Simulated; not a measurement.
**Effect of Si on a Mo site (antisite), symmetric start on MoSi2**

The parent structure is a 15-atom supercell of MoSi2 (space group I4/mmm, No. 139; a = 3.202 Å, c = 7.819 Å) at its relaxed geometry.

One thing is altered: a neutral Si on a Mo site (antisite), symmetric start, atoms relaxed at fixed cell.

Computed with r2SCAN, scalar-relativistic without spin-orbit coupling. k-mesh 5×5×5 (Γ-centred); smearing 0.05 eV (Fermi–Dirac).

```tsv
quantity	base	changed	shift
pressure	0.0 GPa	2.3 GPa	+2.3 GPa
energy gained by relaxation	–	0.11 eV	–
largest displacement of a host atom from its site in the perfect cell	–	0.04 Å	–
mean distance from the defect site to its nearest host atoms	2.61 Å	2.63 Å	+0.02 Å
```

Cost of the whole job for the changed cell (relaxation, final SCF and bands): about 2.0 core-minutes (a rough figure).

In so small a cell the defect repeats every few ångströms: this is an ordered compound at several per cent, not a dilute defect. The mesh was chosen for an insulator and is coarse for the gapless case. The defect started on the symmetric site and kept its symmetry, so it may sit on a saddle. All final runs are without spin polarisation.
